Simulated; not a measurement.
The parent structure is AlP in the zinc blende structure (space group F-43m, No. 216; a = 5.479 Å). Axes: x, y, z lie along the cube axes.

Method: Kohn–Sham DFT with the r2SCAN functional, run with PAW and 500 eV plane waves, no SOC.

For the base:

* **Valence-band top at Γ**: 0.00, 0.00, 0.00 eV
* **Valley order**: X along ⟨100⟩ 1.93 eV; L along ⟨111⟩ 3.28 eV

Now apply this change: biaxial strain −2.27 %, plane normal [001], relaxed out of plane (Cartesian); in-plane vectors clamped, the third vector and the atoms free.

Question: How does this affect the valence-band top at Γ, out-of-plane strain and valley order?

Answer: The valence-band top at Γ (three highest levels, from the VBM) goes from 0.00, 0.00, 0.00 eV to 0.00, 0.00, -0.24 eV; the out-of-plane strain amounts to +2.16 %; the valley order (the lowest conduction-band minima on the path, energy above the VBM, named in the base's zone) goes from X along ⟨100⟩ 1.93 eV; L along ⟨111⟩ 3.28 eV to X along [010] 1.72 eV; X along [001] 1.98 eV.

The levels and masses belong to the bands next to the band gap. Stability against distortions was not tested.
